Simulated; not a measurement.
The parent structure is Pd in the fcc (Cu type) structure (space group Fm-3m, No. 225).

```
Pd
1.0
    0.00000     1.97138     1.97138
    1.97138     0.00000     1.97138
    1.97138     1.97138     0.00000
Pd
1
Direct
  0.00000   0.00000   0.00000
```

Cartesian axes are those of the cell as printed.

Method: PBE, PAW, cutoff 420 eV, no spin-orbit coupling.

Strains are applied to the cell and any free atomic positions relax; under biaxial strain the out-of-plane vector relaxes too.

One change was made to it. Results:

```tsv
quantity	base	after
pressure (mean of the normal stresses, compression positive)	0.0 GPa	4.6 GPa
band gap	zero	zero
energy relative to the base (free energy F)	0 meV/atom	+6.3 meV/atom
```

Problem. Which change produced these results?
A) biaxial strain −0.52 %, plane normal [001], relaxed out of plane
B) uniaxial strain ε_xx = −2.50 %
C) uniaxial strain ε_xx = −3.00 %

Solution. B, uniaxial strain ε_xx = −2.50 %. For comparison, the energy relative to the base in the other runs: uniaxial strain ε_xx = −3.00 % gives +9.1 meV/atom; biaxial strain −0.52 %, plane normal [001], relaxed out of plane gives +0.3 meV/atom.

Without a gap, meshes like the base's 20×20×20 leave anisotropic stresses uncertain by several tenths of a GPa, and small strain energies with them. No phonon test of stability was made. All final runs are without spin polarisation.
